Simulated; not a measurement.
# Antifluorite K2O

Computed with Hartree–Fock (PAW).

Numerical settings: plane-wave cutoff 460 eV, 8×8×8 k mesh, Fermi–Dirac smearing 0.01 eV, scalar-relativistic PAW data made under PBE.

Cell: measured lattice: a = b = c = 6.4401 Å, α = β = γ = 90.00°.

- band gap: 10.03 eV (on the SCF k mesh) (indirect)
- smallest direct gap on the k points sampled: 10.49 eV

Note: cell and atoms aren't relaxed at this level (pressure 0.7 GPa).

Computed values are for the static lattice.
